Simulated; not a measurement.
Levels about the gap of amorphous Si24O18C12N12H6 (72 atoms in a cell of 945 Å³, 2.25 g/cm³; zone centre alone, so wide bands show as single levels with stretches between that a denser mesh fills), at the geometry that PBE relaxed, where it gives -3.5 GPa on a denser mesh. The participation number counts the atoms over which a state spreads; weights are charges in smoothed Voronoi cells. The levels come from a single point, so bond lengths are those of that geometry. Method of the levels: PBE, scalar-relativistic without spin-orbit coupling. Sampling: the zone centre alone; Fermi-Dirac width 0.02 eV; no spin polarisation. At PBE the levels at both edges of the gap are localised (band-tail or defect states), and the nearest spread-out levels lie 1.8 eV apart at the zone centre. This spacing is a value of this cell and of the zone centre alone.

The cell was made by melting and quenching with the CHGNet potential and then relaxed with DFT. O and N atoms were pushed apart under 1.9 Å during the dynamics, to hinder bonds among them. The hot cell started wider than the set density and was brought back towards it in steps. It is the lowest in DFT energy of 2 quenches. It is a model cell: composition and starting density were chosen by hand, and all elements were melted together. No dispersion term was used. Its density started from a set value of 2.25 and ended at 2.25 g/cm³. The simulated quench (nominally 710 K/ps over its main leg) is rapid and tends to freeze in more defects than a deposited or slowly cooled glass has. Values belong to this one cell and scatter from quench to quench. The volume was held where the preparation left it and the shape relaxed, at a PBE pressure of -3.5 GPa (tension). Stress components on the final sampling reach 3.5 GPa. On a 2×2×2 Γ-centred mesh force components of up to 0.14 eV/Å stay, since the relaxation ran on the zone centre alone.

```csv
"E - E(highest filled), eV",filling,participation number,largest on,weight C,weight N,weight Si,weight O
-1.30,filled,18.0,"N, 2 neighbours",0.20,0.31,0.35,0.13
-1.18,filled,7.6,"N, 2 neighbours",0.20,0.46,0.20,0.11
-1.11,filled,11.1,"N, 3 neighbours",0.09,0.36,0.41,0.13
-0.85,filled,4.3,"N, 2 neighbours",0.11,0.63,0.13,0.10
-0.77,filled,10.1,"C, 3 neighbours",0.64,0.11,0.12,0.10
-0.26,filled,6.1,"Si, 2 neighbours",0.08,0.09,0.62,0.21
0.00,filled,5.0,"Si, 3 neighbours",0.13,0.25,0.52,0.07
0.33,empty,3.7,"C, 2 neighbours",0.50,0.04,0.19,0.27
0.49,empty,2.9,"C, 2 neighbours",0.54,0.04,0.11,0.31
1.06,empty,12.9,"C, 3 neighbours",0.44,0.05,0.39,0.09
1.39,empty,11.9,"Si, 3 neighbours",0.21,0.08,0.61,0.09
1.75,empty,20.7,"Si, 2 neighbours",0.29,0.07,0.42,0.18
1.88,empty,16.3,"C, 2 neighbours",0.53,0.04,0.29,0.11
2.20,empty,17.8,"Si, 3 neighbours",0.10,0.09,0.62,0.18
```

Most localised among these is the empty level at +0.49 eV, on a C atom, which has 2 neighbours (O 1.14 Å, Si 1.96 Å).
